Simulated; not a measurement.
Output of an unnamed-code run (abridged):

```
WARN the atoms were moved onto the symmetric positions of the space group found under crystal.symmetry.tolerance 1.0e-5 (fractional …
WARN dft: RAYON_NUM_THREADS=1 ignored (pool sized by the plan → 1); use --threads N
Pseudopotentials: kind: paw
Pseudopotential: Sr, paw, valence charge 10
Pseudopotential: Zn, paw, valence charge 12
Crystal: 8 atoms, lattice volume = 251.881 Å³
Basis set: ecut = 420 eV, 4959 PW (Γ), exchange–correlation on 120×64×90 points (8 copies of the dense FFT grid, shifted against one another)
Bands: 53, of which v1, the nominal top of the filled ones, is band 44 counted from 1 (43 counted from 0)
Symmetry: 8 space group operations
Space group: Pnma (ITA 62), of the structure as read, at distance tolerance 6.3e-5 Å
k-points: 24 of 90
PAW frozen core: Sr, regenerated for the run's functional, and the local potential with it
PAW frozen core: Zn, regenerated for the run's functional, and the local potential with it
Initial density: superposition of atomic densities (chi_scale 0.1, normalization cell, long waves kept (reshape's long-wave potential 0.00 eV rms))
Initial wavefunctions: pseudopotential atomic-orbital guess
Eigensolver: davidson
Functional: x = pbesol(κ = 0.804, μ = 0.12345679012345678), c = pbesol(β = 0.046)
SCF iter   1: F=—  HF=-27098.609088 eV  |F-HF|=—  |Δ(HF+E_count)|=         —  Δρ=9.17e-2  dr2=2.01e1  ethr=3.10e-3  ⟨swp⟩=13.3  Hψ=7300  notcnv=0
all-band conjugate gradients solve this SCF's bands
preconditioner: auto → Kerker (q_TF=auto, 2.290 Å⁻¹)
SCF iter   2: F=—  HF=-27095.209732 eV  |F-HF|=—  |Δ(HF+E_count)|=    3.40e0  Δρ=3.81e-2  dr2=1.78e0  ethr=3.10e-3  ⟨swp⟩=3.5  Hψ=3238  notcnv=0  defer=14
SCF iter   3: F=—  HF=-27094.162732 eV  |F-HF|=—  |Δ(HF+E_count)|=    1.05e0  Δρ=1.26e-2  dr2=1.02e0  ethr=2.02e-3  ⟨swp⟩=2.0  Hψ=2337  notcnv=0  defer=16
SCF iter   4: F=—  HF=-27093.937201 eV  |F-HF|=—  |Δ(HF+E_count)|=   2.26e-1  Δρ=6.32e-3  dr2=1.11e-1  ethr=1.16e-3  ⟨swp⟩=3.1  Hψ=2413  notcnv=0  defer=15
SCF iter   5: F=—  HF=-27093.944927 eV  |F-HF|=—  |Δ(HF+E_count)|=   7.73e-3  Δρ=2.79e-3  dr2=1.27e-2  ethr=1.26e-4  ⟨swp⟩=2.7  Hψ=2030  notcnv=0  defer=14
SCF iter   6: F=—  HF=-27093.943333 eV  |F-HF|=—  |Δ(HF+E_count)|=   1.59e-3  Δρ=7.71e-4  dr2=1.20e-3  ethr=1.44e-5  ⟨swp⟩=2.0  Hψ=2136  notcnv=0  defer=14
SCF iter   7: F=—  HF=-27093.943192 eV  |F-HF|=—  |Δ(HF+E_count)|=   1.41e-4  Δρ=3.44e-4  dr2=1.88e-4  ethr=1.36e-6  ⟨swp⟩=3.0  Hψ=2407  notcnv=0  defer=14
SCF iter   8: F=—  HF=-27093.943141 eV  |F-HF|=—  |Δ(HF+E_count)|=   5.07e-5  Δρ=2.14e-5  dr2=1.16e-6  ethr=2.14e-7  ⟨swp⟩=2.0  Hψ=1815  notcnv=0  defer=14
SCF iter   9: F=—  HF=-27093.943131 eV  |F-HF|=—  |Δ(HF+E_count)|=   1.06e-5  Δρ=5.05e-6  dr2=1.31e-7  ethr=1.32e-9  ⟨swp⟩=3.1  Hψ=2581  notcnv=0  defer=14
SCF iter  10: F=-27093.943131 eV  HF=-27093.943131 eV  |F-HF|=3.91e-9  |Δ(HF+E_count)|=   6.61e-7  Δρ=1.66e-6  dr2=8.46e-9  ethr=1.14e-10  ⟨swp⟩=14.6  Hψ=6731  notcnv=0
SCF 1 converged in 10 iterations: F = -27093.943131 eV  dr2 = 8.46e-9
SCF converged after 10 iterations
Free energy (F): -27093.943131 eV
Harris-Foulkes:  -27093.943131 eV  (|F-HF|=3.91e-9)
Internal energy: -27093.804410 eV  (E = F + TS)
E sigma→0 (E₀):  -27093.873770 eV
Entropy (-TS):   -0.138722 eV (-17.340 meV/atom)
Fermi energy:    6.917730 eV
--- Per-component energies (eV) ---
  E_band       = -434.551347
  E_kinetic    = 1512.056990
  E_local      = -12045.137840  (includes V_loc(G=0)·N_el)
  E_nonlocal   = 4207.613148
  E_hartree    = 4271.219879
  E_xc         = -999.841075
  E_vxc        = -818.524311  (∫ρ·V_xc dr)
  E_paw        = -17989.465762  (= ΣΔE_a)
  E_vpaw       = -1832.994557  (= ΣTr[D̂ρ^β])
  E_aug_tail   = -0.001002  (compensation charges beyond the density's cutoff)
  E_ewald      = -6053.975563
  E_core_change = 3.726815  (= ΣΔE_core)
  E_smearing   = -0.138722  (= −TS)
  E_closure    = -0.000000  (closes the sum)
  Σ components = -27093.943131   (vs F -27093.943131, Δ=0.00e0)
--- Forces (eV/Å), atoms counted from 1 ---
  atom   1  Sr     0.01265184     0.00000000    -0.00057418
  atom   2  Sr    -0.01265184     0.00000000     0.00057418
  atom   3  Sr    -0.01265184     0.00000000    -0.00057418
  atom   4  Sr     0.01265184     0.00000000     0.00057418
  atom   5  Zn     0.01735104     0.00000000    -0.03061552
  atom   6  Zn    -0.01735104     0.00000000     0.03061552
  atom   7  Zn    -0.01735104     0.00000000    -0.03061552
  atom   8  Zn     0.01735104     0.00000000     0.03061552
  max |Σ_I F_I| component: 3.47e-18 eV/Å
--- Stress (GPa, compression-positive) ---
       -1.121176       0.000000       0.000000
        0.000000      -1.464892       0.000000
        0.000000       0.000000      -0.778841
  P = ⅓ Tr σ = -1.1216 GPa (-11.216 kbar)
  The stress holds the Pulay correction. Without it, at fixed plane waves, as pw.x and ABINIT print it: P = -1.1467 GPa
--- Band table (eV; the first three rows and the last of 24) ---
  k-point 0: bands = ["-29.0344", "-29.0255", "-29.0142", "-29.0074", "-11.1924", "-11.1731", "-11.0972", "-11.0940", "-11.0910", "-11.0527", "-11.0218", "-11.0019", "-10.9904", "-10.9727", "-10.9691", "-10.9570", "-0.5539", "-0.5262", "-0.4007", [...]
  k-point 1: bands = ["-29.0325", "-29.0238", "-29.0162", "-29.0092", "-11.1910", "-11.1584", "-11.1108", "-11.0826", "-11.0779", "-11.0448", "-11.0283", "-11.0105", "-10.9887", "-10.9859", "-10.9771", "-10.9615", "-0.5475", "-0.5271", "-0.3995", [...]
  k-point 2: bands = ["-29.0275", "-29.0212", "-29.0193", "-29.0137", "-11.1769", "-11.1459", "-11.1179", "-11.0655", "-11.0605", "-11.0384", "-11.0330", "-11.0240", "-11.0047", "-10.9981", "-10.9841", "-10.9755", "-0.5369", "-0.5302", "-0.3960", [...]
  k-point 23: bands = ["-29.0186", "-29.0186", "-29.0181", "-29.0181", "-11.1863", "-11.1863", "-11.1646", "-11.1646", "-11.0519", "-11.0519", "-11.0410", "-11.0410", "-10.9846", "-10.9846", "-10.9777", "-10.9777", "-0.5706", "-0.5706", "-0.5683", [...]
```

The structure:

```xyz
8
Lattice="8.8834 0.0000 0.0000 0.0000 4.5491 0.0000 0.0000 0.0000 6.2329" Properties=species:S:1:pos:R:3 pbc="T T T"
Sr     6.0263     1.1373     2.4452
Sr     2.8571     3.4118     3.7877
Sr     7.2988     3.4118     5.5616
Sr     1.5846     1.1373     0.6713
Zn     4.6533     1.1373     5.6786
Zn     4.2301     3.4118     0.5543
Zn     8.6718     3.4118     2.5622
Zn     0.2116     1.1373     3.6707
```

**Question.** What input produced this log?

**Answer.** Other spellings and defaults could give the same log, and not every line can be read from it. The input that was run (DFT, PBEsol, plane waves, PAW files made with PBE):

Unnamed-code input:
```yaml
# SrZn
crystal:
  lattice:
    - [8.883390, 0.000000, 0.000000]
    - [0.000000, 4.549110, 0.000000]
    - [0.000000, 0.000000, 6.232910]
  atoms:
    - { symbol: Sr, position_ang: [6.026314, 1.137277, 2.445171] }
    - { symbol: Sr, position_ang: [2.857076, 3.411833, 3.787739] }
    - { symbol: Sr, position_ang: [7.298771, 3.411833, 5.561626] }
    - { symbol: Sr, position_ang: [1.584619, 1.137277, 0.671284] }
    - { symbol: Zn, position_ang: [4.653297, 1.137277, 5.678617] }
    - { symbol: Zn, position_ang: [4.230093, 3.411833, 0.554293] }
    - { symbol: Zn, position_ang: [8.671788, 3.411833, 2.562162] }
    - { symbol: Zn, position_ang: [0.211602, 1.137277, 3.670748] }
basis:
  ecutwfc: 420.0 eV
kpoints:
  mp_grid: { grid: [3, 6, 5] }
hamiltonian:
  xc: pbesol
  pseudopotentials: { paw: { folder: ./paw }, kind: paw }
scf:
  occupations: { method: gaussian, width: 0.2 eV }
output:
  forces: true
  eigenvalues: true
  stress: true
```

The starting cell comes from a database of computed structures (which also holds hypothetical and non-ambient phases and stackings), without a prior relaxation at this level. The unnamed code's pressure includes its estimate of the finite-basis (Pulay) stress.

The unnamed code is a quantum-chemistry and plane-wave program.
